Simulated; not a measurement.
Start of a relaxation of tetragonal ZrO2 (0 0 1) on diamond (0 0 1), surface atoms of the substrate counted as paired (film strained to the substrate, faces as cut), prepared with a machine-learned potential:

```yaml
crystal:
  lattice:
    - [3.57155, 0.00000, 0.02806]
    - [0.00000, 3.57155, 0.01454]
    - [-1.24837, 0.42449, 31.87405]
  atoms:
    - { symbol: C, position: [0.07273, 0.02396, 0.06361] }
    - { symbol: C, position: [0.57292, 0.52376, 0.06362] }
    - { symbol: C, position: [0.29237, 0.30153, 0.03911] }
    - { symbol: C, position: [0.83923, 0.75448, 0.03910] }
    - { symbol: C, position: [0.58837, 0.01491, 0.11991] }
    - { symbol: C, position: [0.08830, 0.51498, 0.11955] }
    - { symbol: C, position: [0.82755, 0.26612, 0.09217] }
    - { symbol: C, position: [0.33377, 0.77247, 0.09216] }
    - { symbol: C, position: [0.10404, 0.00608, 0.17585] }
    - { symbol: C, position: [0.60404, 0.50608, 0.17585] }
    - { symbol: C, position: [0.34590, 0.26078, 0.14784] }
    - { symbol: C, position: [0.84644, 0.76023, 0.14784] }
    - { symbol: C, position: [0.61978, 0.99727, 0.23179] }
    - { symbol: C, position: [0.11979, 0.49726, 0.23178] }
    - { symbol: C, position: [0.86184, 0.25165, 0.20383] }
    - { symbol: C, position: [0.36190, 0.75172, 0.20383] }
    - { symbol: C, position: [0.13554, 0.98847, 0.28768] }
    - { symbol: C, position: [0.63560, 0.48853, 0.28768] }
    - { symbol: C, position: [0.37763, 0.24291, 0.25973] }
    - { symbol: C, position: [0.87764, 0.74290, 0.25972] }
    - { symbol: C, position: [0.65110, 0.98005, 0.34367] }
    - { symbol: C, position: [0.15165, 0.47951, 0.34367] }
    - { symbol: C, position: [0.89345, 0.23416, 0.31566] }
    - { symbol: C, position: [0.39345, 0.73417, 0.31566] }
    - { symbol: C, position: [0.16391, 0.96803, 0.39935] }
    - { symbol: C, position: [0.67031, 0.47428, 0.39935] }
    - { symbol: C, position: [0.40938, 0.22542, 0.37196] }
    - { symbol: C, position: [0.90927, 0.72547, 0.37160] }
    - { symbol: C, position: [0.65849, 0.98649, 0.45241] }
    - { symbol: C, position: [0.20580, 0.43937, 0.45241] }
    - { symbol: C, position: [0.92520, 0.21676, 0.42791] }
    - { symbol: C, position: [0.42515, 0.71682, 0.42790] }
    - { symbol: Zr, position: [0.48228, 0.70007, 0.57471] }
    - { symbol: Zr, position: [0.02469, 0.18639, 0.66094] }
    - { symbol: O, position: [0.96775, 0.70353, 0.54458] }
    - { symbol: O, position: [0.94504, 0.69222, 0.63009] }
    - { symbol: O, position: [0.43991, 0.20914, 0.47914] }
    - { symbol: O, position: [0.43985, 0.19544, 0.60506] }
    - { symbol: Zr, position: [0.54574, 0.67513, 0.74555] }
    - { symbol: Zr, position: [0.04178, 0.16625, 0.83030] }
    - { symbol: O, position: [0.03554, 0.69024, 0.71331] }
    - { symbol: O, position: [0.04560, 0.66714, 0.79816] }
    - { symbol: O, position: [0.52826, 0.19313, 0.69312] }
    - { symbol: O, position: [0.54431, 0.17112, 0.77779] }
    - { symbol: Zr, position: [0.56538, 0.58220, 0.91682] }
    - { symbol: O, position: [0.05743, 0.61168, 0.88604] }
    - { symbol: O, position: [0.06007, 0.53345, 0.01242] }
    - { symbol: O, position: [0.55191, 0.13362, 0.86149] }
    - { symbol: O, position: [0.57052, 0.08093, 0.94694] }
```

These are PBE (plane waves to 420 eV, PAW) values and carry that method's errors. No spin–orbit coupling; the runs are not spin-polarised. Its k-point mesh 7×7×1, Fermi–Dirac width 0.05 eV.

Held fixed: cell quantities a, b, gamma; free forces relaxed under 0.04 eV/Å.

What does it relax into, and how much energy is released?

The energy falls by 0.211 eV, and the end has space group P1.

```yaml
crystal:
  lattice:
    - [3.57153, -0.00002, 0.03097]
    - [-0.00014, 3.57144, 0.03109]
    - [-1.23040, 0.56806, 32.89420]
  atoms:
    - { symbol: C, position: [0.08133, 0.04406, 0.06858] }
    - { symbol: C, position: [0.58136, 0.54401, 0.06858] }
    - { symbol: C, position: [0.30327, 0.32136, 0.04392] }
    - { symbol: C, position: [0.84642, 0.77852, 0.04392] }
    - { symbol: C, position: [0.59594, 0.03079, 0.12380] }
    - { symbol: C, position: [0.09582, 0.53090, 0.12336] }
    - { symbol: C, position: [0.83567, 0.28423, 0.09661] }
    - { symbol: C, position: [0.34185, 0.79039, 0.09661] }
    - { symbol: C, position: [0.11024, 0.01782, 0.17791] }
    - { symbol: C, position: [0.61025, 0.51782, 0.17791] }
    - { symbol: C, position: [0.35275, 0.27464, 0.15079] }
    - { symbol: C, position: [0.85341, 0.77399, 0.15079] }
    - { symbol: C, position: [0.62459, 0.00482, 0.23220] }
    - { symbol: C, position: [0.12461, 0.50480, 0.23218] }
    - { symbol: C, position: [0.86732, 0.26120, 0.20506] }
    - { symbol: C, position: [0.36753, 0.76142, 0.20506] }
    - { symbol: C, position: [0.13885, 0.99170, 0.28647] }
    - { symbol: C, position: [0.63906, 0.49192, 0.28647] }
    - { symbol: C, position: [0.38178, 0.24831, 0.25934] }
    - { symbol: C, position: [0.88179, 0.74830, 0.25933] }
    - { symbol: C, position: [0.65299, 0.97915, 0.34073] }
    - { symbol: C, position: [0.15364, 0.47849, 0.34073] }
    - { symbol: C, position: [0.89614, 0.23530, 0.31362] }
    - { symbol: C, position: [0.39615, 0.73531, 0.31362] }
    - { symbol: C, position: [0.16457, 0.96278, 0.39491] }
    - { symbol: C, position: [0.67073, 0.46896, 0.39491] }
    - { symbol: C, position: [0.41058, 0.22226, 0.36816] }
    - { symbol: C, position: [0.91047, 0.72236, 0.36773] }
    - { symbol: C, position: [0.66014, 0.97489, 0.44761] }
    - { symbol: C, position: [0.20298, 0.43173, 0.44761] }
    - { symbol: C, position: [0.92510, 0.20916, 0.42295] }
    - { symbol: C, position: [0.42507, 0.70916, 0.42295] }
    - { symbol: Zr, position: [0.46392, 0.69405, 0.58181] }
    - { symbol: Zr, position: [0.99330, 0.17452, 0.66406] }
    - { symbol: O, position: [0.95670, 0.70036, 0.55282] }
    - { symbol: O, position: [0.98174, 0.68154, 0.63426] }
    - { symbol: O, position: [0.43853, 0.19711, 0.47345] }
    - { symbol: O, position: [0.47343, 0.18720, 0.61059] }
    - { symbol: Zr, position: [0.51473, 0.65270, 0.74564] }
    - { symbol: Zr, position: [0.03685, 0.13377, 0.82722] }
    - { symbol: O, position: [0.00665, 0.66111, 0.71512] }
    - { symbol: O, position: [0.02867, 0.63978, 0.79687] }
    - { symbol: O, position: [0.50091, 0.16653, 0.69443] }
    - { symbol: O, position: [0.52308, 0.14544, 0.77617] }
    - { symbol: Zr, position: [0.55848, 0.59161, 0.90951] }
    - { symbol: O, position: [0.05091, 0.60404, 0.88075] }
    - { symbol: O, position: [0.06809, 0.55626, 0.01807] }
    - { symbol: O, position: [0.54471, 0.11565, 0.85702] }
    - { symbol: O, position: [0.56551, 0.08605, 0.93850] }
```
